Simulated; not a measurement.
NH2 on the 1x1 (0001) surface of corundum (cut with top plane Al), one in a 1x1 cell, started at the site 'over Al at depth 1.0 Å'

Host crystal: corundum, with a band gap (PBE, scalar-relativistic without spin-orbit coupling).

These are r2SCAN, at the PBE geometry and the start's symmetry (plane waves to 500 eV, PAW) values and carry that method's errors.

Slab: 23 atoms, 6.7 Å thick at the start under the adsorbate (thin: gaps and levels are the slab's own); k 6x6x1, smearing 0.01 eV, dipole-corrected; single point; no symmetry held, on the structure that PBE left; spin-polarised, ending with about 1.0 μB a cell; orders that need a larger cell were not tried, no spin-orbit, no U, no dispersion correction. The program's check for a lower electronic state was not made. At the end it is bonded to Al. In PBE it is, or lies within 0.03 eV of, the lowest of the starts that converged; the order may differ at this level.

| Item | Value |
|---|---|
| adsorption energy against NH3(g) − ½ H2(g) at the same level | 1.06 eV |
| gap of the slab on its k-mesh | 0.34 eV |
| highest filled level below the top vacuum level | 4.82 eV |
| change of the step from the bottom to the top vacuum level, against the clean slab | -2.01 eV |
| height of the binding atom over the mean of the host atoms within 0.3 Å of the top one | 1.827 Å |
| magnetic moment of the cell | 1.00 μB |
| nearest host atoms of the binding atom | Al at 1.88 Å, O at 2.75 Å, O at 3.03 Å |
| caution | the clean host was not checked against rearrangement in a larger or rattled cell |
| note | in the relaxation the adsorbate left its starting site by 2.5 Å |
| cost | 742 core-seconds on shared cores (very rough) |

A negative adsorption energy means that the adsorbate is more stable on the surface than in its reference.
